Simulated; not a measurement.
**MoSe2, response to strain**

Base system: MoSe2 in the 2H-MoS2 type structure (space group P6_3/mmc, No. 194; layered, stacked along the Cartesian z axis).

```yaml
crystal:
  lattice:
    - [3.30492, 0.00000, 0.00000]
    - [-1.65246, 2.86214, 0.00000]
    - [0.00000, 0.00000, 13.09141]
  atoms:
    - { symbol: Mo, position: [0.33333, 0.66667, 0.25000] }
    - { symbol: Mo, position: [0.66667, 0.33333, 0.75000] }
    - { symbol: Se, position: [0.33333, 0.66667, 0.62343] }
    - { symbol: Se, position: [0.66667, 0.33333, 0.12343] }
    - { symbol: Se, position: [0.66667, 0.33333, 0.37657] }
    - { symbol: Se, position: [0.33333, 0.66667, 0.87657] }
```

Cartesian axes are those of the cell as printed.

Strains are applied to the cell and any free atomic positions relax.

Levels (PAW, earlier PAW set): r2SCAN+rVV10 (500 eV, no SOC); HSE06 (420 eV, no spin-orbit coupling).

Band gaps by level, all at the geometries relaxed with r2SCAN+rVV10:

| case | r2SCAN+rVV10 | HSE06 |
|---|---|---|
| base | 0.98 eV | 1.39 eV |
| uniaxial strain ε_zz = +1.13 % | 1.04 eV | 1.45 eV |
| strain tensor (xx, yy, zz, yz, xz, xy) = (+1.04, +0.63, +0.43, −1.22, +0.21, −0.57) % | 0.98 eV | 1.40 eV |
| strain tensor (xx, yy, zz, yz, xz, xy) = (−0.41, −0.85, −0.51, +0.58, +1.64, −0.64) % | 0.96 eV | 1.36 eV |

Single points use the geometry relaxed with r2SCAN+rVV10. HSE06 gaps are upper bounds (no full band path). No phonon test of stability was made.
